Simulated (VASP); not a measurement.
**ZrN: transverse stress against strain**

ZrN (rock salt, Fm-3m, 12.133 Å³/atom and stress up to 0.03 GPa in the relaxed cell, cube axes along x, y and z) under a strain ε along a cube axis (axis z), the other axes held. PBE in VASP (plane waves, PAW), 600 eV, 16×16×16 Γ-centred mesh, Methfessel-Paxton smearing 0.10 eV; ions are relaxed, or left where forces stay under 0.02 eV/Å, within the symmetry of each cell. Stress is positive for a compressed cell.

Here s stands for strain and y for stress xx.

```csv
strain (%),stress xx (GPa)
-1.50,1.73
-1.00,1.14
-0.50,0.54
0.00,-0.03
0.50,-0.57
1.00,-1.10
1.50,-1.61
3.00,?
```

**Question.** Fit y against s with a straight line, and predict the withheld value at s = 3.00.

**Answer.** Means: s 0, y 0.014. About the means, the sum of products is -7.8050 and the sum of squares of s is 7.0000; the slope is their ratio. Least squares gives y = 0.014 - 1.1150·s. Residuals (row less fit): 0.044, 0.011, -0.031, -0.044, -0.026, 0.001, 0.048; standard error 0.040 (degrees of freedom: 5). The slope gives the elastic constant C12 = about 110 GPa. At the withheld row, y = 0.014 - 1.1150 × 3.0 = -3.331 GPa. The calculation gives -3.04 GPa, 0.291 GPa above the prediction (6.1 % of the range of y in the table). The row lies outside the fitted rows, so this is an extrapolation. From the scatter of the fitted rows alone, a prediction at this place has a standard error of 0.062 GPa, so the miss is 4.7 times that.

A polynomial of degree 2 through the 12 other runs of the series gives -3.06 there, so most of the miss is curvature that the fit leaves out. In a metal these values are sensitive to mesh and smearing; energies are taken to zero smearing, stresses follow the free energy. The runs aren't spin-polarised. For ZrN: the electron count is odd and the run is not spin-polarised, which forces a metal. Rows are the converged runs of the series near zero and its far end, less any whose ions stayed unrelaxed beside relaxed ones; series whose fitted rows scatter by over a few per cent of the range, as at a crossing or softening among them, aren't shown in this form. Most that stay on the fit to the last digits aren't either.
